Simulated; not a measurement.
We look at the formation energy of TaNO (P2₁/c) from the elements. Reaction: Ta (bcc) + 1/2 O2 (gas) + 1/2 N2 (gas) → TaNO (P2₁/c). The sign is products less reactants. The value is per atom of the solid.

TaNO (P2₁/c), 12 atoms in the cell, k-point mesh 8×8×8 on the run's own vectors.
Space group P2₁/c (No. 14); a = 5.003 Å, b = 5.061 Å, c = 5.220 Å, α = γ = 90.00°, β = 99.72°

```tsv
atom	site	symmetry	x	y	z
Ta	4e	1	0.2935	0.0458	0.2161
N	4e	1	0.5562	0.2560	0.0210
O	4e	1	0.0621	0.3251	0.3476
```

Ta (bcc, Im-3m), 1 atom in the cell, k-point mesh 26×26×26 on the run's own vectors. Conventional cell: a = 3.321 Å, b = 3.321 Å, c = 3.321 Å, α = 90.00°, β = 90.00°, γ = 90.00°.

An isolated O2 molecule (triplet) in a box of 11 × 11 × 13 Å.

An isolated N2 molecule (singlet) in a box of 11 × 11 × 13 Å.

Plane-wave PAW calculations with the program, its PAW set soft_1, cutoff 500 eV. The structures are at rest with PBE; other levels are single points on them. Neutral cells; Fermi-Dirac smearing of at most 0.10 eV in the solids, energies taken to zero width. The lattices are those relaxed with PBE, so at other levels the solids can be strained. A dispersion term (D3(BJ), or D4 for r2SCAN) was computed beside these levels and is taken off wherever the name lacks it. Space groups of crystals are read within 0.01 Å. Static lattices, no vibrational contributions. Cells are local rest points, mostly with their start's symmetry. Spin-orbit coupling is left out.

Task: Estimate the value that r2SCAN returns for this input.

Result: -2.19 eV/atom, for Ta (bcc) + 1/2 O2 (gas) + 1/2 N2 (gas) → TaNO (P2₁/c).
